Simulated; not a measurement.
Consider Rb in the bcc (W type) structure (space group Im-3m, No. 229; a = 5.749 Å).

The other end (x = 1) is Li in the bcc (W type) structure (space group Im-3m, No. 229): 20.99 Å³/atom, gap zero.

Method: r2SCAN (plane waves to 500 eV, PAW, scalar-relativistic without spin-orbit coupling), earlier PAW set.

For the base:

The band gap is zero and the space group comes out as Im-3m (No. 229).

It is then changed as follows: Li replaces 75.0 % of the Rb, ordered in a cell of 4 atoms (starting symmetry P2/m) and fully relaxed.

Starting cell:

```xyz
4
Lattice="-2.1453 2.1453 2.1453 4.2906 4.2906 0.0000 -2.1453 2.1453 -6.4359" Properties=species:S:1:pos:R:3 pbc="T T T"
Rb     0.0000     0.0000     0.0000
Li    -2.1453     2.1453    -2.1453
Li     0.0000     4.2906    -4.2906
Li     0.0000     4.2906     0.0000
```

### Question
Predict the new mixing energy.

### Answer
The mixing energy comes out as +0.13 eV/atom (to 0.01 eV only: unlike meshes or grids).

### Question
What does the calculation give for the deviation of the volume from the linear after the change?

### Answer
The deviation of the volume from the linear (Vegard-type) interpolation is -9.7 %.

### Question
Predict the new band gap.

### Answer
The band gap stays zero.

### Question
What happens to the space group?

### Answer
The space group becomes P4/mmm (No. 123) (base: Im-3m (No. 229)).

Each cell is one ordered arrangement of few atoms, which overstates ordering effects compared with a random alloy. Whether these cells are dynamically stable was not tested. Under x(Li) = 0.75, 4 atoms, P2/m the cell changed shape so far that it is another structure.

The program is an electronic-structure code.
